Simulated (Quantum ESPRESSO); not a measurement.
Quantum ESPRESSO is run on a sheet of ZrSe₂ (3 atoms in the cell), and the run fails. The aim is a self-consistent single point with DFT, PBE, plane waves, GBRV 1.5 ultrasoft (PBE) pseudopotentials.

Cell that was meant: a = 3.8965 Å, b = 3.8965 Å, c = 17.0999 Å, α = 90.00°, β = 90.00°, γ = 120.00°.

Part of the input:

```fortran
/
&system
  ibrav = 0
  celldm(1) = 7.363281940
  nat = 4
  ntyp = 2
  ecutwfc = 40
  ecutrho = 320
[...]
Se    78.9710  se_pbe_v1.uspp.F.UPF
ATOMIC_POSITIONS crystal
Zr    0.000000000    0.000000000    0.500000000
Se    0.333333000    0.666667000    0.590640000
Se    0.666667000    0.333333000    0.409360000
Se    0.622245000    0.349302000    0.435864000
K_POINTS automatic
7 7 1  0 0 0
CELL_PARAMETERS alat
   1.000000000     0.000000000     0.000000000
  -0.500000128     0.866025524     0.000000000
   0.000000000     0.000000000     4.388541866
```

The program printed (abridged):

```
     Self-consistent Calculation

     iteration #  1     ecut=    40.00 Ry     beta= 0.40

---- Real-time Memory Report at c_bands before calling an iterative solver
           504 MiB given to the printing process from OS
           121 MiB allocation reported by mallinfo(arena+hblkhd)
------------------

 %%%%%%%%%%%%%%%%%%%%%%%%%%%%%%%%%%%%%%%%%%%%%%%%%%%%%%%%%%%%%%%%%%%%%%%%%%%%%%
     Error in routine cdiaghg (54):
     S matrix not positive definite
 %%%%%%%%%%%%%%%%%%%%%%%%%%%%%%%%%%%%%%%%%%%%%%%%%%%%%%%%%%%%%%%%%%%%%%%%%%%%%%

     stopping ...
```

### Question
From the messages shown, name the fault and mend the input.

### Answer
The fault is one atom entered twice, the second time slightly displaced: the last Se lies almost on top of the Se listed before it, far closer than any bond. Here the program stops on it instead of giving results. To fix it, remove the duplicate atom. The program stopped with an error at about iteration 1.

The sound input it was made from differs as follows (other fixes are possible):
```diff
-  celldm(1) = 7.363281940
-  nat = 4
+  celldm(1) = 7.363282451
+  nat = 3
-Se    0.333333000    0.666667000    0.590640000
-Se    0.666667000    0.333333000    0.409360000
-Se    0.622245000    0.349302000    0.435864000
+Se    0.333333333    0.666666667    0.590640000
+Se    0.666666667    0.333333333    0.409360000
-  -0.500000128     0.866025524     0.000000000
-   0.000000000     0.000000000     4.388541866
+  -0.500000000     0.866025404     0.000000000
+   0.000000000     0.000000000     4.388541562
```

With that input, the run converged in 11 iterations: free energy E − TS -2539.5483 eV; top of the valence band (on the code's own zero) -1.37 eV; gap on the k-point mesh 0.78 eV (the 7 × 7 mesh misses the M point, where the conduction band of 1T ZrSe₂ has its minimum, so the full PBE gap is smaller); pressure averaged over the cell with its vacuum -0.87 GPa; largest force (vector length) 0.117 eV/Å (DFT, PBE, plane waves, GBRV 1.5 ultrasoft (PBE) pseudopotentials).

On the sound input: the starting cell was generated: these elements placed on a structure prototype, without a prior relaxation; it need not be a known phase or ordering of this composition. Its lattice was rescaled in the plane by a random factor within 2.5 % of one.
